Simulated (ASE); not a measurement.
**TiC at 300 K**

System: TiC (rock salt; ideal stoichiometry), cell Ti32C32, begun in the crystal structure [in the run: it stayed crystalline; mean temperature 292 K (target 300 K); density 4.82 g/cm³].

These are the machine-learned potential CHGNet 0.3.0 (ASE) values and carry that method's errors.

```
Quantity                                                         Result
---------------  ------------------------------------------------------
number of atoms                                                      64
time step                                 1.5 fs; target pressure 0 GPa
sampled time     2.3 ps (NVE); in preparation the cell's shape was held
```

```yaml
mean_temperature: 292 K
mean_pressure: -0.12 ± 0.01 GPa
volume_per_atom: 10.3 Å³
density: 4.82 g/cm³
first peak of g(C-C): 3.07 Å, height 11.7
first peak of g(C-Ti): 2.17 Å, height 11.9
first minimum of g(C-Ti): near 3.0 Å (within a stretch where g is nil)
first peak of g(Ti-Ti): 3.07 Å, height 11.6
coordination of C (bonds up to C-Ti 2.98 Å): 6.00 (6-fold 100 %)
coordination of Ti (bonds up to C-Ti 2.98 Å): 6.00 (6-fold 100 %)
C-Ti-C angle: mean 107°, spread 34°, most frequent near a right angle
Ti-C-Ti angle: mean 107°, spread 35°, most frequent near a right angle
state: no diffusion is seen within 2.3 ps, and the crystal keeps its order
mean vibrational (phonon) frequency: 11.9 THz
list of vibrational (phonon) peaks (above a quarter of the tallest; of peaks within two resolution widths the taller alone): 4.9, 8.8, 13.0, 15.4 THz (resolution 0.9 THz)
```

Preparation: settle: 800 steps of 1.5 fs, 300 K, Langevin with a Berendsen-type barostat every 10 steps; hold: 300 steps, 300 K, NVT (Langevin) at the mean cell. A crystal that survives a few picoseconds in a small periodic cell needn't be the stable phase at this temperature. Nuclei are classical, so zero-point motion is missing.

The run lasts picoseconds, in a cell of about a nanometre.

The run took around 80 core-minutes (rough).
